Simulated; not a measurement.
Worked example: self-consistent single point of MgH2 (P1, 3 atoms in the cell) in the unnamed code.

Method: LDA (PW92), PAW files made with PBE (plane waves; the unnamed code).

```
CELL_PARAMETERS angstrom
      0.00000     2.38106     2.38106
      2.38106     0.00000     2.38106
      2.38106     2.38106     0.00000
ATOMIC_POSITIONS crystal
  Mg 0.99713 0.01380 0.96316
  H  0.76024 0.76122 0.73891
  H  0.24263 0.22497 0.29792
```

Reference input (self-consistent single point, DFT, PBEsol, plane waves, PAW files made with PBE): kpoints.mp_grid.grid = 11 11 11; hamiltonian.xc = pbesol; hamiltonian.pseudopotentials = {kind: paw} (an earlier, softer set of the program's PAW files); scf.occupations.method = fermi_dirac; scf.occupations.width = 0.05 eV. This run's input differs from it in these lines:

Unnamed-code input:
```diff
@@ -13,3 +13,3 @@
 hamiltonian:
-  xc: pbesol
+  xc: lda
   pseudopotentials: { paw: { folder: ./paw }, kind: paw }
```

The program printed (abridged):

```
SCF iter   1: F=—  HF=-1933.638030 eV  |F-HF|=—  |Δ(HF+E_count)|=         —  Δρ=7.74e-2  dr2=1.48e0  ethr=3.10e-3  ⟨swp⟩=6.0  Hψ=44939  notcnv=0
all-band conjugate gradients solve this SCF's bands
preconditioner: auto → none
SCF iter   2: F=—  HF=-1933.266726 eV  |F-HF|=—  |Δ(HF+E_count)|=   3.71e-1  Δρ=4.21e-2  dr2=5.03e-1  ethr=3.10e-3  ⟨swp⟩=2.0  Hψ=14619  notcnv=0
SCF iter   3: F=—  HF=-1933.086409 eV  |F-HF|=—  |Δ(HF+E_count)|=   1.80e-1  Δρ=5.75e-3  dr2=3.53e-3  ethr=3.10e-3  ⟨swp⟩=2.1  Hψ=10766  notcnv=0
SCF iter   4: F=—  HF=-1933.086776 eV  |F-HF|=—  |Δ(HF+E_count)|=   3.66e-4  Δρ=9.52e-4  dr2=1.44e-4  ethr=2.94e-5  ⟨swp⟩=2.9  Hψ=12310  notcnv=0
SCF iter   5: F=—  HF=-1933.086718 eV  |F-HF|=—  |Δ(HF+E_count)|=   5.76e-5  Δρ=2.07e-4  dr2=1.12e-5  ethr=1.20e-6  ⟨swp⟩=2.0  Hψ=9427  notcnv=0
SCF iter   6: F=—  HF=-1933.086714 eV  |F-HF|=—  |Δ(HF+E_count)|=   3.67e-6  Δρ=3.35e-5  dr2=2.72e-7  ethr=9.34e-8  ⟨swp⟩=2.0  Hψ=7955  notcnv=0
SCF iter   7: F=-1933.086714 eV  HF=-1933.086714 eV  |F-HF|=1.68e-9  |Δ(HF+E_count)|=   9.55e-8  Δρ=2.86e-6  dr2=2.35e-9  ethr=8.33e-10  ⟨swp⟩=5.0  Hψ=29820  notcnv=0
SCF 1 converged in 7 iterations: F = -1933.086714 eV  dr2 = 2.35e-9
Free energy (F): -1933.086714 eV
Internal energy: -1933.082721 eV  (E = F + TS)
E sigma→0 (E₀):  -1933.084717 eV
Entropy (-TS):   -0.003994 eV (-1.331 meV/atom)
Fermi energy:    5.430820 eV
--- Forces (eV/Å), atoms counted from 1 ---
  atom   1  Mg     0.44168216     0.54062415    -0.26472734
  atom   2  H     -0.02406668    -0.00713946    -0.25532690
  atom   3  H     -0.41761411    -0.53348211     0.52005225
--- Stress (GPa, compression-positive) ---
       -1.902940       1.668913      -0.997080
        1.668913      -2.064518      -0.839394
       -0.997080      -0.839394      -1.982793
  P = ⅓ Tr σ = -1.9834 GPa (-19.834 kbar)
  The stress holds the Pulay correction. Without it, at fixed plane waves, as pw.x and ABINIT print it: P = -2.0853 GPa
```

The run converged in 7 iterations. Against the reference run the pressure goes from 0.05 to -1.98 GPa and the largest force goes from 0.885 to 0.854 eV/Å.

The starting cell comes from a database of computed structures (which also holds hypothetical and non-ambient phases and stackings), without a prior relaxation at this level. It is a cubic fluorite-type cell, metallic in this run, not the insulating rutile-type phase that MgH2 takes at ambient conditions. Its atoms were displaced at random from the sites of space group no. 225. The unnamed code's pressure includes its estimate of the finite-basis (Pulay) stress.
